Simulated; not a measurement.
An H-capped Si nanowire along [100], 25 atoms a period besides the caps, relaxed period 5.478 Å, atoms relaxed at each strain.

```csv
strain,energy (meV a period),axial force (nN)
-0.015,+22.9,-0.83
+0.015,+20.6,+0.83
```

Computed with PBE (plane waves to 420 eV, PAW). Mesh 1×1×6. No spin polarisation. One-dimensional cell, images about 11 Å apart. An idealised model, cut from the bulk lattice. It keeps the symmetry and period of its start, so it need not be a minimum against all distortions. Buckling under compression is shut out by symmetry and the short period. Energies are free energies at a Fermi–Dirac width of 0.02 eV, from the unstrained cell.

Largest distance between nuclei across the axis 12.8 Å.

**Question.** Work out the axial stiffness dF/dε in two ways, and what it means for a modulus.

**Answer.** From the forces: (+0.83 − (-0.83))/0.030 = 55.3 nN. From the energies: (E₊ + E₋)/(ε² c) = 0.0435 eV/(0.015² × 5.478 Å) = 35.29 eV/Å = 56.5 nN. The two agree to within 3 %. A modulus needs an area, which is a convention at this size: a disc as wide as the nuclei (12.8 Å) gives 43 GPa, one 2.5 Å wider 30 GPa.
